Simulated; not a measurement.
Results of PBE-D4 (PAW) for BaAl₄ (I4/mmm, No. 139).

Settings: plane-wave cutoff 520 eV, scalar-relativistic PAW data made under PBE.

Computed at the level's own relaxed cell.

**Question.** What does this level give for the lattice parameter c?

**Answer.** 
lattice parameter c: 11.233 Å

Spin–orbit coupling is not included.

Computed values are for the static lattice.

The program is a quantum-chemistry and plane-wave code.
